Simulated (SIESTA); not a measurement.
SIESTA run on As (P-1, 2 atoms in the cell): relaxation of cell and atoms.

Computed with GGA PBE, numerical atomic orbitals DZP, PseudoDojo PBE standard norm-conserving potentials (rewritten from UPF to PSML) (SIESTA).

```yaml
crystal:
  lattice:
    - [1.87741, 1.08392, 3.70434]
    - [-1.87741, 1.08392, 3.70434]
    - [0.00000, -2.16785, 3.70434]
  atoms:
    - { symbol: As, position: [0.21578, 0.22546, 0.22706] }
    - { symbol: As, position: [0.78422, 0.77454, 0.77294] }
```

Reference input (self-consistent single point, DFT, GGA PBE, numerical atomic orbitals DZP, PseudoDojo PBE standard norm-conserving potentials (rewritten from UPF to PSML)): XC.functional = GGA; XC.authors = PBE; potentials = PseudoDojo PBE standard; PAO.BasisSize = DZP; PAO.EnergyShift = 0.01 Ry; MeshCutoff = 300 Ry; kgrid.MonkhorstPack = 7 7 7; OccupationFunction = FD; ElectronicTemperature = 1160.45 K; MaxSCFIterations = 150; SCF.Mixer.Method = Pulay; SCF.Mixer.Weight = 0.1. This run's input differs from it in these lines:

```diff
@@ -40,2 +40,7 @@
 Diag.ParallelOverK           true
+MD.TypeOfRun                 CG
+MD.Steps                     40
+MD.MaxForceTol               0.02 eV/Ang
+MD.VariableCell              true
+MD.MaxStressTol              0.05 GPa
 WriteForces                  true
```

Output, abridged:

```
        iscf     Eharris(eV)        E_KS(eV)     FreeEng(eV)     dDmax    Ef(eV) dHmax(eV)
   scf:    1    -5771.036682    -5769.630867    -5769.636456  0.553639 -2.799371  1.845270
   scf:    2    -5769.704840    -5769.668532    -5769.674224  0.007629 -2.841647  1.596321
   scf:    3    -5769.796010    -5769.752931    -5769.759838  0.042680 -3.075945  0.194891
   scf:    4    -5769.755250    -5769.754769    -5769.761410  0.017326 -3.090053  0.072989
   scf:    5    -5769.755158    -5769.754979    -5769.761660  0.002743 -3.087179  0.029164
   scf:    6    -5769.755035    -5769.755022    -5769.761738  0.002613 -3.080353  0.000500
   scf:    7    -5769.755032    -5769.755027    -5769.761736  0.000229 -3.080088  0.002929
   scf:    8    -5769.755019    -5769.755023    -5769.761738  0.000191 -3.080211  0.000179
   scf:    9    -5769.755023    -5769.755023    -5769.761738  0.000012 -3.080212  0.000021
SCF Convergence by DM+H criterion
max |DM_out - DM_in|         :     0.0000119310
max |H_out - H_in|      (eV) :     0.0000205640
SCF cycle converged after 9 iterations

Using DM_out to compute the final energy and forces

siesta: E_KS(eV) =            -5769.7550

siesta: E_KS - E_eggbox =     -5769.7550

siesta: Atomic forces (eV/Ang):
     1    0.283064    0.217928    1.540101
     2   -0.283064   -0.217928   -1.540101
   Tot    0.000000   -0.000000    0.000000
   Max    1.540101
   Res    0.912785    sqrt( Sum f_i^2 / 3N )
   Max    1.540101    constrained

Stress tensor Voigt[x,y,z,yz,xz,xy] (kbar):      -74.77      -90.71      -42.57       -9.67      -12.51       10.54
(Free)E + p*V (eV/cell)    -5767.8041
Target enthalpy (eV/cell)    -5769.7617

siesta: Stress tensor (static) (eV/Ang**3):
   [... lines left out ...]
siesta: Pressure (static):         69.34789469  kBar
siesta: Pressure (total):         69.34789469  kBar
No target stress found, assuming hydrostatic MD.TargetPressure.
Target stress (kBar)
outcell: Cell volume (Ang**3)        :     44.6816
        iscf     Eharris(eV)        E_KS(eV)     FreeEng(eV)     dDmax    Ef(eV) dHmax(eV)
siesta: Pressure (static):         -0.04153175  kBar
siesta: Pressure (total):         -0.04153175  kBar
outcell: Cell volume (Ang**3)        :     44.6816
siesta: FreeEng =     -5769.979650
   [... lines left out ...]
siesta:    -0.000015    0.000020   -0.000002
siesta:     0.000020   -0.000133   -0.000066
siesta:    -0.000002   -0.000066    0.000226

siesta: Cell volume =         44.681550 Ang**3

siesta: Pressure (static):
siesta:                Solid            Molecule  Units
siesta:          -0.00000028          0.00000107  Ry/Bohr**3
siesta:          -0.00002592          0.00009806  eV/Ang**3
siesta:          -0.04153175          0.15711206  kBar
```

The run converged. 

Summary of the result:
Free energy E − TS: -5769.9797 eV
Top of the valence band (on the code's own zero): -3.46 eV
Gap on the k-point mesh: 0.34 eV (no true gap: rhombohedral grey arsenic is a semimetal, and the 7 × 7 × 7 mesh misses the band overlap)
Pressure: 0.00 GPa
Largest force (vector length): 0.005 eV/Å
Final cell: a = 4.0915 Å, b = c = 4.0909 Å, α = β = γ = 56.66°
Final volume per atom: 22.34 Å³
Relaxation steps: 38

The starting cell comes from a database of computed structures (which also holds hypothetical and non-ambient phases and stackings), without a prior relaxation at this level. Its atoms were displaced at random from the sites of space group no. 166. Values carry the incompleteness of an atom-centred basis.

Cost on one core of a shared machine: roughly 5 min.
